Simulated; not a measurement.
# Effective masses and thermopower of Ga2O3 (R-3c)

Input:

```xyz
10
Lattice="2.5002 1.4435 4.4829 -2.5002 1.4435 4.4829 0.0000 -2.8870 4.4829" Properties=species:S:1:pos:R:3 pbc="T T T"
Ga     0.0000     0.0000    11.5082
Ga     0.0000     0.0000     1.9405
Ga     0.0000     0.0000     8.6649
Ga     0.0000     0.0000     4.7838
O      0.7570     1.5758     5.6036
O     -0.7570    -1.5758     7.8451
O     -1.7432    -0.1323     5.6036
O      1.7432     0.1323     7.8451
O      0.9861    -1.4435     5.6036
O     -0.9861     1.4435     7.8451
```

These are r2SCAN, rigid bands (plane waves, PAW, scalar-relativistic) values and carry that method's errors. Condition of this run: functional r2SCAN on the same cell. How the cell was made: cell and atoms relaxed with PBEsol.

```
Property                                                                                                                                                           Value
---------------------------------------------------------------------------------------------------------------------------------------  -------------------------------
band gap                                                                                                                                                         3.47 eV
electron conductivity mass (300 K, dilute)                                                                                               0.25 (x), 0.25 (y), 0.26 (z) mₑ
hole conductivity mass (300 K, dilute)                                                                                                     2.0 (x), 2.0 (y), 1.88 (z) mₑ
effective density of states N_c (300 K)                                                                                                                      3.2e18 cm⁻³
effective density of states N_v (300 K)                                                                                                                      4.5e20 cm⁻³
density-of-states mass, electrons                                                                                                                                0.25 mₑ
density-of-states mass, holes                                                                                                                                     6.8 mₑ
Seebeck coefficient, n-type 1e19 cm⁻³, 300 K                                                                                                                   -138 μV/K
best n-type power factor at 300 K for τ = 10 fs (best axis; densities from 1e16 to 1e21 cm⁻³ tried, whether or not they can be reached)      2.1 μW/(cm·K²) at 1e19 cm⁻³
Seebeck coefficient, p-type 1e19 cm⁻³, 300 K                                                                                                                    532 μV/K
```

Rigid bands; masses and Seebeck coefficients take one relaxation time τ for all states and one kind of carrier; polarons and phonon drag are left out. Spin-orbit coupling is left out; where it splits the top of the valence band, N_v and the p-type Seebeck coefficient come out somewhat high without it. Geometry: cell and atoms relaxed with PBEsol.

Ga2O3 (R-3c) is not the form stable at room temperature and pressure; it is a metastable, high-pressure, high- or low-temperature or hypothetical form.
